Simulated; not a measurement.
Worked example: self-consistent single point of K2PdF6 (P-3m1, 9 atoms in the cell) in the unnamed code

Computed with r2SCAN, default PAW files made with PBE (plane waves; the unnamed code).

Input:

Unnamed-code input:
```yaml
# K2PdF6
crystal:
  lattice:
    - [5.692030, 0.000000, 0.000000]
    - [-2.846015, 4.929443, 0.000000]
    - [0.000000, 0.000000, 4.601720]
  atoms:
    - { symbol: K, position: [0.333333, 0.666667, 0.716920] }
    - { symbol: K, position: [0.666667, 0.333333, 0.283080] }
    - { symbol: Pd, position: [0.000000, 0.000000, 0.000000] }
    - { symbol: F, position: [0.836420, 0.163580, 0.772710] }
    - { symbol: F, position: [0.163580, 0.836420, 0.227290] }
    - { symbol: F, position: [0.836420, 0.672840, 0.772710] }
    - { symbol: F, position: [0.163580, 0.327160, 0.227290] }
    - { symbol: F, position: [0.327160, 0.163580, 0.772710] }
    - { symbol: F, position: [0.672840, 0.836420, 0.227290] }
kpoints:
  mp_grid: { grid: [5, 5, 5] }
hamiltonian:
  xc: r2scan
  pseudopotentials: { kind: paw }
scf:
  occupations: { method: fixed }
output:
  forces: true
  eigenvalues: true
  stress: true
```

Output (repeated stretches shortened):

```
WARN the atoms were moved onto the symmetric positions of the space group found under crystal.symmetry.tolerance 1.0e-5 (fractional …
WARN basis.ecutwfc = 500 eV, the default
WARN dft: RAYON_NUM_THREADS=1 ignored (pool sized by the plan → 1); use --threads N
Pseudopotentials: kind: paw
Pseudopotential: K, paw, valence charge 9
Pseudopotential: Pd, paw, valence charge 18
Pseudopotential: F, paw, valence charge 7
Crystal: 9 atoms, lattice volume = 129.118 Å³
Basis set: ecut = 500 eV, 3335 PW (Γ), exchange–correlation on 180×180×144 points (64 copies of the dense FFT grid, shifted against one another)
Bands: 48, of which v1, the nominal top of the filled ones, is band 39 counted from 1 (38 counted from 0)
Symmetry: 12 space group operations
Space group: P-3m1 (ITA 164), of the structure as read, at distance tolerance 5.1e-5 Å
k-points: 19 of 125
PAW frozen core: K, regenerated for the run's functional
PAW frozen core: Pd, regenerated for the run's functional
PAW frozen core: F, regenerated for the run's functional
Initial density: superposition of atomic densities (neutral atoms: chi_scale 0, normalization atom), corrected by the library's trained network
Initial wavefunctions: pseudopotential atomic-orbital guess
Eigensolver: davidson
Functional: x = r2scan, c = r2scan; τ floored in thin density (d = 2e-4 eV/Å³)
SCF iter   1: F=—  HF=-14932.761266 eV  |F-HF|=—  |Δ(HF+E_count)|=         —  Δρ=1.26e-2  dr2=1.72e-1  dr2_τ=3.59e-1  ethr=1.77e-3  ⟨swp⟩=5.0  Hψ=3024  notcnv=0  defer=132
all-band conjugate gradients solve this SCF's bands
preconditioner: auto → Resta (q_TF=auto, 2.508 Å⁻¹)
SCF iter   2: F=—  HF=-14932.862658 eV  |F-HF|=—  |Δ(HF+E_count)|=   1.01e-1  Δρ=6.46e-3  dr2=3.08e-2  dr2_τ=1.10e-2  ethr=2.21e-4  ⟨swp⟩=2.0  Hψ=1729  notcnv=0  defer=133
SCF iter   3: F=—  HF=-14932.858776 eV  |F-HF|=—  |Δ(HF+E_count)|=   3.88e-3  Δρ=2.82e-3  dr2=4.44e-3  dr2_τ=7.14e-4  ethr=3.94e-5  ⟨swp⟩=2.0  Hψ=1224  notcnv=0  defer=133
SCF iter   4: F=—  HF=-14932.858411 eV  |F-HF|=—  |Δ(HF+E_count)|=   3.65e-4  Δρ=4.10e-4  dr2=1.71e-4  dr2_τ=2.07e-5  ethr=5.69e-6  ⟨swp⟩=2.0  Hψ=1414  notcnv=0  defer=133
SCF iter   5: F=—  HF=-14932.858426 eV  |F-HF|=—  |Δ(HF+E_count)|=   1.51e-5  Δρ=1.43e-4  dr2=1.51e-5  dr2_τ=2.73e-6  ethr=2.19e-7  ⟨swp⟩=2.0  Hψ=1604  notcnv=0  defer=133
SCF iter   6: F=—  HF=-14932.858564 eV  |F-HF|=—  |Δ(HF+E_count)|=   1.38e-4  Δρ=2.60e-5  dr2=7.45e-7  dr2_τ=2.84e-7  ethr=1.93e-8  ⟨swp⟩=3.1  Hψ=1917  notcnv=0  defer=90
SCF iter   7: F=-14932.858564 eV  HF=-14932.858564 eV  |F-HF|=5.23e-8  |Δ(HF+E_count)|=   5.86e-7  Δρ=7.01e-6  dr2=5.22e-8  dr2_τ=7.93e-9  ethr=1.28e-10  ⟨swp⟩=12.9  Hψ=4757  notcnv=0
SCF 1 converged in 7 iterations: F = -14932.858564 eV  dr2 = 5.22e-8
SCF converged after 7 iterations
Free energy (F): -14932.858564 eV
Harris-Foulkes:  -14932.858564 eV  (|F-HF|=5.23e-8)
Internal energy: -14932.858564 eV  (E = F + TS)
E sigma→0 (E₀):  -14932.858564 eV
Fermi energy:    2.934717 eV
--- Per-component energies (eV) ---
  E_band       = -866.491063
  E_kinetic    = 2259.102155
  E_local      = -8045.772465  (includes V_loc(G=0)·N_el)
  E_nonlocal   = 677.405514
  E_hartree    = 3127.533794
  E_xc         = -902.150121
  E_vxc        = -1299.428226  (∫ρ·V_xc dr)
  E_paw        = -6559.194087  (= ΣΔE_a)
  E_vpaw       = -803.039154  (= ΣTr[D̂ρ^β])
  E_aug_tail   = 0.006087  (compensation charges beyond the density's cutoff)
  E_vtau       = 90.164878  (kinetic-family band-sum trace: ∫τ·v_τ [+ j·A + Jᵃ·Aᵃ] dr)
  E_ewald      = -5488.756635
  E_core_change = -1.032806  (= ΣΔE_core)
  E_smearing   = -0.000000  (= −TS)
  E_closure    = 0.000000  (closes the sum)
  Σ components = -14932.858564   (vs F -14932.858564, Δ=0.00e0)
--- Forces (eV/Å), atoms counted from 1 ---
  atom   1  K      0.00000000     0.00000000    -0.00223399
  atom   2  K      0.00000000    -0.00000000     0.00223399
  atom   3  Pd     0.00000000     0.00000000     0.00000000
  atom   4  F      0.07981997    -0.04608408     0.05458857
  atom   5  F     -0.07981997     0.04608408    -0.05458857
  atom   6  F      0.00000000     0.09216816     0.05458857
  atom   7  F     -0.00000000    -0.09216816    -0.05458857
  atom   8  F     -0.07981997    -0.04608408     0.05458857
  atom   9  F      0.07981997     0.04608408    -0.05458857
  max |Σ_I F_I| component: 1.39e-17 eV/Å
--- Stress (GPa, compression-positive) ---
       -0.123101       0.000000       0.000000
        0.000000      -0.123101       0.000000
        0.000000       0.000000      -0.132831
  P = ⅓ Tr σ = -0.1263 GPa (-1.263 kbar)
  The stress holds the Pulay correction. Without it, at fixed plane waves, as pw.x and ABINIT print it: P = -0.2620 GPa
--- Band table (eV; the first three rows and the last of 19) ---
  k-point 0: bands = ["-84.6886", "-49.5173", "-49.5173", "-49.3927", "-24.4303", "-24.3725", "-19.6644", "-19.2020", "-19.2020", "-19.1379", "-19.1379", "-19.0608", "-7.2940", "-7.2940", "-7.2376", "-7.0960", "-7.0960", "-7.0692", "-2.4186", [...]
  k-point 1: bands = ["-84.6886", "-49.5173", "-49.5173", "-49.3927", "-24.4229", "-24.3750", "-19.6435", "-19.2248", "-19.2248", "-19.1133", "-19.1133", "-19.0965", "-7.2848", "-7.2848", "-7.2137", "-7.1227", "-7.1227", "-7.0863", "-2.4296", [...]
  k-point 2: bands = ["-84.6886", "-49.5172", "-49.5172", "-49.3928", "-24.4072", "-24.3825", "-19.6026", "-19.2480", "-19.2480", "-19.1613", "-19.0870", "-19.0870", "-7.2564", "-7.2564", "-7.1792", "-7.1792", "-7.1700", "-7.1197", "-2.4462", [...]
  k-point 18: bands = ["-84.6886", "-49.5173", "-49.5172", "-49.3928", "-24.3939", "-24.3888", "-19.5203", "-19.3270", "-19.2894", "-19.1564", "-19.1068", "-19.0698", "-7.2181", "-7.2065", "-7.1908", "-7.1099", "-7.0863", "-7.0753", "-2.6402", [...]
```

The run converged in 7 iterations.

The starting cell comes from a database of computed structures (which also holds hypothetical and non-ambient phases and stackings), without a prior relaxation at this level. The unnamed code's pressure includes its estimate of the finite-basis (Pulay) stress.
